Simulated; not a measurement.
Band structure of a (100) slab of Zr (cut from a parent of space group no. 194; 12 atoms in the cell).

```yaml
crystal:
  lattice:
    - [3.18723, 0.00000, 0.00000]
    - [0.00000, 10.25493, 0.00000]
    - [0.00000, 0.00000, 21.43500]
  atoms:
    - { symbol: Zr, position: [0.74537, 0.00000, 0.41329] }
    - { symbol: Zr, position: [0.74537, 0.50000, 0.41329] }
    - { symbol: Zr, position: [0.74537, 0.25000, 0.32657] }
    - { symbol: Zr, position: [0.24537, 0.75000, 0.36993] }
    - { symbol: Zr, position: [0.24537, 0.00000, 0.54336] }
    - { symbol: Zr, position: [0.24537, 0.50000, 0.54336] }
    - { symbol: Zr, position: [0.24537, 0.25000, 0.45664] }
    - { symbol: Zr, position: [0.74537, 0.75000, 0.50000] }
    - { symbol: Zr, position: [0.74537, 0.00000, 0.67343] }
    - { symbol: Zr, position: [0.74537, 0.50000, 0.67343] }
    - { symbol: Zr, position: [0.74537, 0.25000, 0.58671] }
    - { symbol: Zr, position: [0.24537, 0.75000, 0.63007] }
```

Computed with PBE, PAW files (plane waves).

Settings: basis.ecutwfc = 30.9 Ry; kpoints.mp_grid.grid = 10 4 1; hamiltonian.xc = pbe; hamiltonian.pseudopotentials = {kind: paw} (the program's default PAW files); scf.occupations.method = fermi_dirac; scf.occupations.width = 0.0073 Ry; kpoints.band_path.npoints = 10; efield.axis = 3; efield.dipole_correction = true.

The starting cell was generated: these elements placed on a structure prototype, without a prior relaxation; it need not be a known phase or ordering of this composition. The slab is cut from that crystal, and its faces are unrelaxed. Its lattice was rescaled in the plane by a random factor within 2.5 % of one.

Levels in eV from the Fermi level, bands 68 to 75:
```tsv
point	68	69	70	71	72	73	74	75
Γ	-0.49	-0.16	0.01	0.03	0.13	0.15	0.24	0.36
X	-0.65	-0.48	-0.33	-0.19	-0.03	0.02	0.03	0.03
S	-0.60	-0.54	-0.48	0.08	0.14	0.24	0.36	0.43
Y	-0.19	-0.19	-0.02	0.25	0.27	0.35	0.45	0.53
```

Bands cross the Fermi level along this path, so the cell is metallic at this level.

Keys are those of the program.
